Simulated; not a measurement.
Computed paths: S vacancy in Li2S (Fm-3m), charge state +2

System: S vacancy in Li2S (Fm-3m) (charge state +2). All values below come from PBE, PAW (plane waves to 420 eV).

Settings: 96 host sites, the relaxed PBE lattice, the Γ point alone, smearing 0.01 eV, spin-restricted, no image-charge correction. No zero-point or tunnelling terms. The charge state is imposed; whether it is stable for some Fermi level was not computed. Forms of the defect that were not tried may lie lower.

Barriers: single points on a 2×2×2 k-point mesh shifted by half a step at the bands' geometries.

```csv
Route,Start site over the lowest site run (eV),Hop (Å),Forward barrier (eV),Backward barrier (eV),Neighbours at the start,Neighbours at the saddle,Saddle order,"Forward, on the band's own sampling (eV)"
a nearby S atom hops onto the vacant site,0.00,3.99,1.97,1.97,"2 Li at 2.35, 6 Li at 2.50 Å","2 Li at 2.16, 2 Li at 2.61, 2 Li at 2.65 Å",first order,1.93
```

Paths come from nudged elastic bands with a climbing image.  

The whole set of runs took around 0.9 core-hours (rough).
